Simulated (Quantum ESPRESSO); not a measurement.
Input and output of a zone-centre phonon calculation for CoGa (Pm-3m, 2 atoms in the cell) (Quantum ESPRESSO).

Level of theory: PBE, GBRV 1.5 ultrasoft (PBE) pseudopotentials (plane waves; Quantum ESPRESSO).

```yaml
crystal:
  lattice:
    - [2.88864, 0.00000, 0.00000]
    - [0.00000, 2.88864, 0.00000]
    - [0.00000, 0.00000, 2.88864]
  atoms:
    - { symbol: Ga, position: [0.50000, 0.50000, 0.50000] }
    - { symbol: Co, position: [0.00000, 0.00000, 0.00000] }
```

Reference input (self-consistent single point, DFT, PBE, plane waves, GBRV 1.5 ultrasoft (PBE) pseudopotentials): ecutwfc = 50 Ry; ecutrho = 400 Ry; occupations = smearing; smearing = gauss; degauss = 0.0073499 Ry; potentials = {Ga: ga_pbe_v1.4.uspp.F.UPF, Co: co_pbe_v1.2.uspp.F.UPF}; K_POINTS = automatic 9 9 9 0 0 0; conv_thr = 1e-10 Ry. This run's input differs from it in these lines:

```diff
@@ -27,3 +27,3 @@
 K_POINTS automatic
-9 9 9  0 0 0
+11 11 11  0 0 0
 CELL_PARAMETERS angstrom
```

Step 2 (ph.x):

```fortran
phonons at the zone centre
&inputph
 outdir = './tmp/'
 tr2_ph = 1.0d-14
 fildyn = 'dyn.G'
/
0.0 0.0 0.0
```

Step 3 (dynmat.x):

```fortran
&input
 fildyn = 'dyn.G'
 asr = 'simple'
/
```

Output, abridged:

Output of step 1:

```
     Self-consistent Calculation

     iteration #  1     ecut=    50.00 Ry     beta= 0.70

     total energy              =    -705.25544731 Ry
     estimated scf accuracy    <      14.45854889 Ry

     iteration #  2     ecut=    50.00 Ry     beta= 0.70

     total energy              =    -710.22363896 Ry
     estimated scf accuracy    <      28.12276033 Ry

     iteration #  3     ecut=    50.00 Ry     beta= 0.70

     total energy              =    -713.20141240 Ry
     estimated scf accuracy    <       4.25845966 Ry

   [... 7 blocks of this kind left out ...]

     iteration # 11     ecut=    50.00 Ry     beta= 0.70

     total energy              =    -713.86765027 Ry
     estimated scf accuracy    <          7.8E-10 Ry

     iteration # 12     ecut=    50.00 Ry     beta= 0.70
     End of self-consistent calculation

     the Fermi energy is    17.7137 ev

!    total energy              =    -713.86765027 Ry
     estimated scf accuracy    <          2.5E-11 Ry
     smearing contrib. (-TS)   =      -0.00045660 Ry
     internal energy E=F+TS    =    -713.86719367 Ry

     convergence has been achieved in  12 iterations

     Forces acting on atoms (cartesian axes, Ry/au):

     atom    1 type  1   force =     0.00000000    0.00000000    0.00000000
     atom    2 type  2   force =     0.00000000    0.00000000    0.00000000

     Total force =     0.000000     Total SCF correction =     0.000000

          total   stress  (Ry/bohr**3)                   (kbar)     P=      -18.61
  -0.00012650   0.00000000   0.00000000          -18.61        0.00        0.00
   0.00000000  -0.00012650   0.00000000            0.00      -18.61        0.00
   0.00000000   0.00000000  -0.00012650            0.00        0.00      -18.61

   JOB DONE.
```

Output of step 2:

```
     Reading xml data from directory:

     ./tmp/pwscf.save/

     G-vector sticks info
     --------------------
     sticks:   dense  smooth     PW     G-vecs:    dense   smooth      PW
     Sum         949     481    145                21975     7809    1365

     Reading collected, re-writing distributed wavefunctions in ./tmp/

     Number and degeneracy of irreps per q-point
       N         xq(1)         xq(2)         xq(3)   N irreps
       1   0.000000000   0.000000000   0.000000000       2
        3   3

     Calculation of q =    0.0000000   0.0000000   0.0000000

     phonons at the zone centre

     bravais-lattice index     =            0
     lattice parameter (alat)  =       5.4587  a.u.
     unit-cell volume          =     162.6585 (a.u.)^3
   [... lines left out ...]
     Using radial grid of  863 points,  6 beta functions with:
     Q(r) pseudized with  8 coefficients,  rinner =    1.200   1.200   1.200
                                                       1.200   1.200

     Mode symmetry, O_h (m-3m)  point group:

     Atomic displacements:
     There are    2 irreducible representations

     Representation     1      3 modes -  To be done

     Representation     2      3 modes -  To be done

     Alpha used in Ewald sum =   2.8000
     Representation #   1 modes #   1   2   3

     Self-consistent Calculation

      iter #   1   av.it.:  10.3
      thresh= 1.000E-02 alpha_mix =  0.700 |ddv_scf|^2 =  1.556E-05

      iter #   2   av.it.:  16.6
      thresh= 3.945E-04 alpha_mix =  0.700 |ddv_scf|^2 =  5.376E-07

   [... 3 blocks of this kind left out ...]

      iter #   6   av.it.:  17.5
      thresh= 5.336E-08 alpha_mix =  0.700 |ddv_scf|^2 =  3.939E-15
     End of self-consistent calculation

     Convergence has been achieved

     Representation #   2 modes #   4   5   6

     Self-consistent Calculation

      iter #   1   av.it.:  10.7
      thresh= 1.000E-02 alpha_mix =  0.700 |ddv_scf|^2 =  2.078E-05

      iter #   2   av.it.:  16.7
      thresh= 4.558E-04 alpha_mix =  0.700 |ddv_scf|^2 =  7.794E-07

   [... 4 blocks of this kind left out ...]

      iter #   7   av.it.:  18.6
      thresh= 1.010E-08 alpha_mix =  0.700 |ddv_scf|^2 =  1.524E-16

     End of self-consistent calculation

     Convergence has been achieved

     Number of q in the star =    1
     List of q in the star:
          1   0.000000000   0.000000000   0.000000000

     Diagonalizing the dynamical matrix

     q = (    0.000000000   0.000000000   0.000000000 )

 **************************************************************************
   [... lines left out ...]
     freq (    3) =      -0.527526 [THz] =     -17.596390 [cm-1]
     freq (    4) =       6.734422 [THz] =     224.636124 [cm-1]
     freq (    5) =       6.734422 [THz] =     224.636124 [cm-1]
     freq (    6) =       6.734422 [THz] =     224.636124 [cm-1]
 **************************************************************************

     Mode symmetry, O_h (m-3m)  point group:

     freq (   1-   3) =        -17.6  [cm-1]   --> T_1u G_15  G_4- I
     freq (   4-   6) =        224.6  [cm-1]   --> T_1u G_15  G_4- I
   JOB DONE.
```

Output of step 3:

```
     diagonalizing the dynamical matrix ...

 q =      0.00000000     0.00000000     0.00000000
 **************************************************************************
     freq (    1) =      -0.000000 [THz] =      -0.000003 [cm-1]
 (  0.502336  -0.000000     0.485205  -0.000000     0.110611   0.000000   )
 (  0.502336  -0.000000     0.485205  -0.000000     0.110611   0.000000   )
     freq (    2) =       0.000000 [THz] =       0.000000 [cm-1]
 ( -0.072864   0.000000     0.227181   0.000000    -0.665642   0.000000   )
 ( -0.072864   0.000000     0.227181   0.000000    -0.665642   0.000000   )
     freq (    3) =       0.000000 [THz] =       0.000002 [cm-1]
 (  0.492290   0.000000    -0.461481   0.000000    -0.211389   0.000000   )
 (  0.492290   0.000000    -0.461481   0.000000    -0.211389   0.000000   )
     freq (    4) =       6.753654 [THz] =     225.277645 [cm-1]
 ( -0.644729   0.000000    -0.032270   0.000000    -0.001826   0.000000   )
 (  0.762770   0.000000     0.038178   0.000000     0.002161   0.000000   )
     freq (    5) =       6.75365
     Polarizability (A^3 units)
     multiply by 1.000000 for Clausius-Mossotti correction
         0.000000    0.000000    0.000000
         0.000000    0.000000    0.000000
         0.000000    0.000000    0.000000

     IR activities are in (D/A)^2/amu units

# mode   [cm-1]    [THz]      IR
    1     -0.00   -0.0000    0.0000
    2      0.00    0.0000    0.0000
    3      0.00    0.0000    0.0000
    4    225.28    6.7537    0.0000
    5    225.28    6.7537    0.0000
    6    225.28    6.7537    0.0000

   JOB DONE.
```

The run converged in 12 iterations. 

Summary of the result:
| Property | Result |
|---|---|
| Free energy E − TS | -9712.6642 eV |
| Fermi level (on the code's own zero) | 17.71 eV |
| Pressure | -1.86 GPa |
| Zone-centre frequencies (cm⁻¹; negative means imaginary) | 0, 0, 0, 225, 225, 225 |

The starting cell has typed, rounded lattice constants, without a prior relaxation at this level. Its lattice was rescaled by up to half a per cent. Spin polarisation is off.
